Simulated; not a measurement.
Symmetric slabs, relaxed from ideal cuts in 1x1 cells, of group IV semiconductors: ionisation potential (eV) by functional, in the program (plane waves, PAW). All structures are PBE's; the other columns are single points with references at the same level. No spin-orbit coupling, Hubbard U or dispersion. A star marks a polymorph or high-symmetry phase that is not the 0 K ground state; diamond carries none, though it is metastable to graphite.

| system | PBE | LDA | PBEsol | RPBE | r2SCAN |
|---|---|---|---|---|---|
| diamond (321), ideal cut with outer spacing 0.48 Å | 5.63 | 5.91 | 5.65 | 5.51 | 5.75 |
| silicon (210), ideal cut with outer spacing 0.61 Å | 4.68 | 4.81 | 4.67 | 4.64 | 4.86 |
| diamond (310), ideal cut with outer spacing 0.56 Å | 6.93 | 7.20 | 6.94 | 6.81 | 7.11 |
| silicon (100), ideal cut with outer spacing 1.37 Å | 5.34 | 5.45 | 5.32 | 5.30 | 5.57 |
| silicon (322), ideal cut with outer spacing 0.33 Å | 4.89 | 5.02 | 4.89 | 4.84 | 5.09 |
| diamond (110), ideal cut with outer spacing 1.26 Å | 6.23 | 6.52 | 6.26 | 6.10 | 6.39 |
| 2H silicon carbide* (10-10) (cut with C + Si on top), ideal cut with outer spacing 0.89 Å | 5.60 | 5.85 | 5.64 | 5.50 | 5.82 |
| diamond (332), ideal cut with outer spacing 0.38 Å | 6.90 | 7.19 | 6.93 | 6.78 | 7.05 |
| diamond (211), ideal cut with outer spacing 0.73 Å | 6.74 | 7.02 | 6.76 | 6.62 | 6.91 |
| silicon (321), ideal cut with outer spacing 0.73 Å | 4.65 | 4.79 | 4.66 | 4.60 | 4.81 |
| 4H silicon carbide (11-20) (cut with 4 C + 4 Si on top), ideal cut with outer spacing 1.55 Å | 5.90 | 6.16 | 5.94 | 5.79 | 6.11 |
| silicon (311), ideal cut with outer spacing 1.24 Å | 4.28 | 4.44 | 4.30 | 4.22 | 4.41 |

The rows are a random draw from the class, without slabs that broke up, higher cuts of a face and adsorbates that left their site. Mean shift from PBE over these rows: LDA 0.22 eV (from 0.11 to 0.29, 12 rows); PBEsol 0.01 eV (from -0.02 to 0.03, 12 rows); RPBE -0.09 eV (from -0.13 to -0.03, 12 rows); r2SCAN 0.17 eV (from 0.12 to 0.23, 12 rows).

The program is a first-principles code.
